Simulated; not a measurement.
Consider CaF₂ (space group Pnma, No. 62; a cell from a computed database, its experimental status unchecked).

```xyz
12
Lattice="5.9038 0.0000 0.0000 0.0000 3.5643 0.0000 0.0000 0.0000 6.9522" Properties=species:S:1:pos:R:3 pbc="T T T"
Ca     1.4790     0.8911     6.1988
Ca     4.4248     2.6732     0.7534
Ca     1.4729     2.6732     2.7227
Ca     4.4309     0.8911     4.2295
F      2.8437     0.8911     1.1314
F      3.0601     2.6732     5.8208
F      0.1082     2.6732     4.6075
F      5.7956     0.8911     2.3447
F      3.7906     2.6732     2.9499
F      2.1132     0.8911     4.0022
F      5.0651     0.8911     6.4260
F      0.8387     2.6732     0.5262
```

Computed with DFT with PBEsol, PAW potentials and a 420 eV plane-wave cutoff, scalar-relativistic without spin-orbit coupling.

Before the change:

| Item | Result |
|---|---|
| Band gap | 7.71 eV |
| Valence-band top at Γ | 0.00, -0.08, -0.11 eV |
| Shortest interatomic distance | 2.285 Å |

Modification: a hydrostatic pressure of 0.3 GPa.

**Question.** Estimate the effect on the band gap, valence-band top at Γ and shortest interatomic distance.

**Answer.** The band gap goes up by 0.03 eV to 7.74 eV; the valence-band top at Γ (three highest levels, from the VBM) changes from 0.00, -0.08, -0.11 eV to 0.00, -0.08, -0.10 eV; the shortest interatomic distance falls by 0.003 Å (2.285 Å → 2.282 Å).

Load acts through the strain it causes; cell and atoms are relaxed under it. No phonon test of stability was made.
